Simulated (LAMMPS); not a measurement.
Melts of Ni (fcc) with 50 % of Ni sites Pt cooled to 300 K at several rates.

Computed with classical MD, pair style eam, the elements' _u3.eam files (universal-3 set of Foiles, Baskes and Daw), run in LAMMPS.

| cooling rate (K/s) | energy above the crystal | state | density | coordination number of Ni by Pt | rough cost |
|---|---|---|---|---|---|
| 1e+12 | 0.018 eV/atom | glass | 15.8 g/cm³ (one sample) | 7.30 (counted to 3.50 Å) | 2.1 core-hours |
| 1e+13 | 0.021 eV/atom | glass | 15.8 g/cm³ (one sample) | 7.11 (counted to 3.46 Å) | 13 core-minutes |
| 1e+14 | 0.026 eV/atom | glass | 15.8 g/cm³ (one sample) | 7.08 (counted to 3.42 Å) | 3 core-minutes |

Energies are compared after relaxation at 0 K. The crystal is disordered fcc, not an ordered NiPt phase, with a different arrangement of Ni and Pt for each rate (-5.198, -5.195 and -5.197 eV/atom from the slowest to the fastest), so differences of about 0.003 eV/atom between rows can come from this reference. The glasses themselves lie at -5.181, -5.174 and -5.171 eV/atom. Part of the change in coordination number comes from the different counting distances.

Costs are rough and include melting and analysis.
